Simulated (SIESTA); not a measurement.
SIESTA run on MgO (I4mm, 2 atoms in the cell): self-consistent single point.

Level of theory: SIESTA 5.4.2 with GGA PBE, numerical atomic orbitals DZP, PseudoDojo PBE standard norm-conserving potentials (rewritten from UPF to PSML).

The change in words: lattice scaled by 0.98; kgrid.MonkhorstPack: 7 7 7 → 16 16 16. Reference geometry:
```xyz
2
Lattice="0.0000 2.0987 2.0987 2.0987 0.0000 2.0987 2.0987 2.0987 0.0000" Properties=species:S:1:pos:R:3 pbc="T T T"
Mg     0.0000     0.0000     0.0500
O      2.0987     2.0987     2.0987
```

Reference input (self-consistent single point, DFT, GGA PBE, numerical atomic orbitals DZP, PseudoDojo PBE standard norm-conserving potentials (rewritten from UPF to PSML)): XC.functional = GGA; XC.authors = PBE; potentials = PseudoDojo PBE standard; PAO.BasisSize = DZP; PAO.EnergyShift = 0.01 Ry; MeshCutoff = 350 Ry; kgrid.MonkhorstPack = 7 7 7; OccupationFunction = FD; ElectronicTemperature = 0.02 eV; MaxSCFIterations = 150; SCF.Mixer.Method = Broyden; SCF.Mixer.Weight = 0.2. This run's input differs from it in these lines:

```diff
@@ -12,5 +12,5 @@
 %block LatticeVectors
-     0.000000000    3.965939872    3.965939872
-     3.965939872    0.000000000    3.965939872
-     3.965939872    3.965939872    0.000000000
+     0.000000000    3.886620508    3.886620508
+     3.886620508    0.000000000    3.886620508
+     3.886620508    3.886620508    0.000000000
 %endblock LatticeVectors
@@ -18,4 +18,4 @@
 %block AtomicCoordinatesAndAtomicSpecies
-     0.000000000    0.000000000    0.094484552  1
-     3.965939872    3.965939872    3.965939872  2
+     0.000000000    0.000000000    0.092594847  1
+     3.886620508    3.886620508    3.886620508  2
 %endblock AtomicCoordinatesAndAtomicSpecies
@@ -28,5 +28,5 @@
 %block kgrid.MonkhorstPack
-    7   0   0  0.0
-    0   7   0  0.0
-    0   0   7  0.0
+   16   0   0  0.0
+    0  16   0  0.0
+    0   0  16  0.0
 %endblock kgrid.MonkhorstPack
```

Output, abridged:

```
        iscf     Eharris(eV)        E_KS(eV)     FreeEng(eV)     dDmax    Ef(eV) dHmax(eV)
   scf:    1    -2058.053788    -2066.825462    -2066.825462  1.294716 -4.681537  7.242909
   scf:    2    -2068.603305    -2067.814881    -2067.814881  0.181400 -5.570451  3.582377
   scf:    3    -2068.254549    -2068.144977    -2068.144977  0.177936 -6.802665  1.269993
   scf:    4    -2068.154232    -2068.151145    -2068.151145  0.031205 -3.120670  0.210877
   scf:    5    -2068.152201    -2068.151956    -2068.151956  0.015457 -3.267719  0.010761
   [... 4 lines left out ...]
   scf:   10    -2068.151966    -2068.151966    -2068.151966  0.000208 -3.264207  0.000509
   scf:   11    -2068.151966    -2068.151966    -2068.151966  0.000029 -3.264066  0.000261
   scf:   12    -2068.151966    -2068.151966    -2068.151966  0.000011 -3.264058  0.000195
   scf:   13    -2068.151966    -2068.151966    -2068.151966  0.000007 -3.264015  0.000148
SCF Convergence by DM+H criterion
max |DM_out - DM_in|         :     0.0000071257
max |H_out - H_in|      (eV) :     0.0001476634
SCF cycle converged after 13 iterations

Using DM_out to compute the final energy and forces

siesta: E_KS(eV) =            -2068.1520

siesta: E_KS - E_eggbox =     -2068.1520

siesta: Atomic forces (eV/Ang):
     1   -0.000012   -0.000012   -0.465834
     2   -0.000047   -0.000047    0.438516
   Tot   -0.000059   -0.000059   -0.027318
   Max    0.465834
   Res    0.261182    sqrt( Sum f_i^2 / 3N )
   Max    0.465834    constrained

Stress tensor Voigt[x,y,z,yz,xz,xy] (kbar):     -185.77     -185.77     -198.63       -0.63       -0.63       -0.62
(Free)E + p*V (eV/cell)    -2066.0879
Target enthalpy (eV/cell)    -2068.1520

siesta: Program's energy decomposition (eV):
siesta: FreeEng =     -2068.151966

   [... lines left out ...]
siesta: Cell volume =         17.400022 Ang**3
siesta:         190.05687944        162.19485115  kBar
   [... lines left out ...]
               2s      2s      2py     2pz     2px     2py     2pz     2px
               3Pdxy   3Pdyz   3Pdz2   3Pdxz   3Pdx2-y2
   2  7.035   1.695   0.011   2.208   2.209   2.208  -0.439  -0.439  -0.439
              0.004   0.004   0.006   0.004   0.006

mulliken: Qtot =       16.000

Mulliken Atomic Populations:
Atom #   charge [q] valence [e]  Species
     1     1.034995    8.965005  Mg
     2    -1.034995    7.034995  O
 Total    -0.000000
```

The run converged in 13 iterations. Against the reference run the free energy goes up by 42.1 meV/atom, the pressure goes from 6.57 to 19.01 GPa, the largest force goes from 0.378 to 0.466 eV/Å and the gap on the mesh goes from 4.721 to 5.369 eV.

The starting cell has typed, rounded lattice constants, without a prior relaxation at this level. Its lattice was rescaled by up to half a per cent. One atom was moved a little off its site on purpose. For this run, on top of that: lattice scaled by 0.98. Values carry the incompleteness of an atom-centred basis. With a pressure of about 19 GPa the cell is away from its equilibrium volume at this level.

Cost on one core of a shared machine: roughly 60 s.
